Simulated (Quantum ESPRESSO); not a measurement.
# Parameter sweep on Sb₂Te₃ (R-3m, 5 atoms in the cell)

```
Sb2Te3
1.0
    2.13044     1.23001    10.48655
   -2.13044     1.23001    10.48655
    0.00000    -2.46002    10.48655
Sb Te
2 3
Cartesian
  0.00000   0.00000  19.00792
  0.00000   0.00000  12.45173
  0.00000   0.00000  24.61852
  0.00000   0.00000   6.84112
  0.00000   0.00000   0.00000
```

Base run A: Quantum ESPRESSO with LDA (PZ), PSlibrary PAW (LDA) pseudopotentials, self-consistent single point.

Its settings: ecutwfc = 40 Ry; ecutrho = 240 Ry; occupations = smearing; smearing = gaussian; degauss = 0.0099958 Ry; potentials = {Sb: Sb.pz-n-kjpaw_psl.1.0.0.UPF, Te: Te.pz-n-kjpaw_psl.1.0.0.UPF}; K_POINTS = automatic 5 5 5 0 0 0; conv_thr = 1e-10 Ry; mixing_beta = 0.4.

The starting cell comes from a database of computed structures (which also holds hypothetical and non-ambient phases and stackings), without a prior relaxation at this level. Its lattice was rescaled by a random factor within 2.5 % of one. Spin-orbit coupling is off. The run gives no clean gap (levels at the Fermi energy touch, overlap or are partly filled at this smearing), which alone does not show that the compound is a metal.

ΔF is the free energy per atom less that of run A. A dash stands where there is no value to compare (another energy zero or no entropy term, no result, no spin, no clean gap, or a mesh too coarse for one). 

Runs B to D hold the same undistorted crystal as A in a doubled cell. Since 5 doesn't halve evenly, their k-meshes aren't equivalent to A's, and the differences in energy, pressure, force and gap show unconverged k-point sampling, not a physical effect of the larger cell.

Runs:
- B: 2 x 1 x 1 supercell, mesh divided and rounded up; K_POINTS: automatic 5 5 5 0 0 0 → automatic 3 5 5 0 0 0
- C: 1 x 2 x 1 supercell, mesh divided and rounded up; K_POINTS: automatic 5 5 5 0 0 0 → automatic 5 3 5 0 0 0
- D: 1 x 1 x 2 supercell, mesh divided and rounded up; K_POINTS: automatic 5 5 5 0 0 0 → automatic 5 5 3 0 0 0

```csv
run,ΔF (meV/atom),pressure (GPa),largest force (eV/Å),gap on the mesh (eV),k-points,valence electrons
A,0.00,-1.42,0.119,–,19,28
B,4.5,-1.32,0.099,0.224,24,56
C,4.5,-1.32,0.099,0.224,24,56
D,4.5,-1.32,0.099,0.224,24,56
```

Run C against A: The free energy rises by 4.5 meV/atom, the pressure hardly changes (-1.42 to -1.32 GPa) and the largest force goes from 0.119 to 0.099 eV/Å.

Run D against A: The free energy rises by 4.5 meV/atom, the pressure moves little (-1.42 to -1.32 GPa) and the largest force goes from 0.119 to 0.099 eV/Å.
